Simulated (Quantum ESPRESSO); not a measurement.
Troubleshooting Quantum ESPRESSO: a failed run on a sheet of TiS2 (3 atoms in the cell). The aim is a self-consistent single point with DFT, PBE, plane waves, PseudoDojo standard norm-conserving (PBE) pseudopotentials.

Cell that was meant: a = 3.4570 Å, b = 3.4570 Å, c = 16.7837 Å, α = 90.00°, β = 90.00°, γ = 120.00°.

Part of the input:

```fortran
 ntyp = 2
 ecutwfc = 85
 occupations = 'smearing'
 smearing = mp
 degauss = 0.019992
/
&electrons
```

Output, abridged:

```
     This program is part of the open-source Quantum ESPRESSO suite
     for quantum simulation of materials; please cite

 %%%%%%%%%%%%%%%%%%%%%%%%%%%%%%%%%%%%%%%%%%%%%%%%%%%%%%%%%%%%%%%%%%%%%%%%%%%%%%
     Error in routine  read_namelists (1):
      bad line in namelist &system: " degauss = 0.019992" (error could be in the previous line)
 %%%%%%%%%%%%%%%%%%%%%%%%%%%%%%%%%%%%%%%%%%%%%%%%%%%%%%%%%%%%%%%%%%%%%%%%%%%%%%

     stopping ...
```

Problem. From the messages shown, name the fault and mend the input.

Solution. The fault is a string without quotes in a namelist. Fortran namelists need character values in quotes. To fix it, quote the value. The program stopped before any SCF iteration.

The sound input it was made from differs as follows (other fixes are possible):
```diff
- smearing = mp
+ smearing = 'mp'
```

With that input, the run converged in 20 iterations: free energy E − TS -2217.8776 eV; Fermi level (on the code's own zero) -1.28 eV; pressure averaged over the cell with its vacuum -0.23 GPa; largest force (vector length) 0.120 eV/Å (DFT, PBE, plane waves, PseudoDojo standard norm-conserving (PBE) pseudopotentials).

On the sound input: the starting cell was generated: these elements placed on a structure prototype, without a prior relaxation; it need not be a known phase or ordering of this composition. Its lattice was rescaled in the plane by a random factor within 2.5 % of one. Spin polarisation is off, so a magnetic state, if there is one, cannot be reached.
